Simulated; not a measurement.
Base system: ZnF2 in the rutile structure (space group P4_2/mnm, No. 136; a = 4.7173 Å, c = 3.1285 Å). Axes: x, y, z lie along a, b, c of the conventional cell.

Level of theory: PBEsol, PAW, cutoff 420 eV, spin-orbit coupling left out.

Before the change:

```
Item        Result
--------  --------
Band gap   3.45 eV
Pressure  0.0 kbar
```

It is then changed as follows: uniaxial strain ε_zz = −0.60 %, all other strain components held at zero, atoms relaxed at fixed cell.

### Question
Estimate the effect on the band gap.

### Answer
The band gap grows by 0.02 eV (3.45 eV → 3.47 eV).

### Question
What does the calculation give for the energy relative to the base after the change?

### Answer
The energy hardly moves.

### Question
How does this affect the pressure?

### Answer
The pressure (mean of the normal stresses, compression positive) goes from zero to 7.9 kbar.

Gaps are Kohn–Sham eigenvalue differences; semilocal functionals usually give less than the measured gap. Stability against distortions was not tested.
